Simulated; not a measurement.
BN under a change: biaxial strain +3.00 %, plane normal [001], relaxed out of plane

The parent structure is BN in the zinc blende structure (space group F-43m, No. 216; a = 3.625 Å). Axes: x, y, z lie along the cube axes.

Perturbation: tensile biaxial strain of 3.00 % in the plane normal to [001], as in epitaxy on a mismatched substrate; the out-of-plane cell vector and the atoms relax.

Level of theory: PBE (PAW; 420 eV plane waves; no spin-orbit coupling). k-mesh 16×16×16 (Γ-centred); smearing 0.05 eV (Fermi–Dirac).

The space group goes from F-43m (No. 216) to I-4m2 (No. 119) and the shortest interatomic distance grows by 0.0249 Å (1.570 Å → 1.594 Å). The energy rises by 27 meV/atom and the pressure (mean of the normal stresses, compression positive) goes from zero to -15.68 GPa. The band gap drops by 0.75 eV, from 4.46 eV to 3.71 eV and the gap character comes out as indirect, Γ → M. The electron mass becomes 0.87 mₑ along k, 0.31 mₑ across (at X) (base: 0.91 mₑ along k, 0.30 mₑ across (at X)) and the valence-band top at Γ (three highest levels, from the VBM) changes from 0.00, 0.00, 0.00 eV to 0.00, -0.38, -0.38 eV. The valley order (the lowest conduction-band minima on the path, energy above the VBM, named in the base's zone) goes from X along ⟨100⟩ 4.46 eV to X along [001] 3.71 eV; X along [100] 4.40 eV and the out-of-plane strain amounts to -1.31 %. The ratio −ε⊥/ε∥ amounts to 0.44 and the mean in-plane stress (compression positive) amounts to -23.5 GPa.

Final structure (turned so that z lies along the plane normal):

```yaml
crystal:
  lattice:
    - [2.63993, 0.00000, 0.00000]
    - [0.00000, 2.63993, 0.00000]
    - [1.31996, -1.31996, 1.78859]
  atoms:
    - { symbol: B, position: [0.00000, 0.00000, 0.00000] }
    - { symbol: N, position: [0.75000, 0.75000, 0.50000] }
```

Cost of the whole job for the changed cell (relaxation, final SCF and bands): about 28 core-seconds (a rough figure).

Effective masses come from finite differences of ±0.01 Å⁻¹. Along k means along the line from Γ to the band edge. No phonon test of stability was made. k-point labels follow each cell's own Brillouin zone.
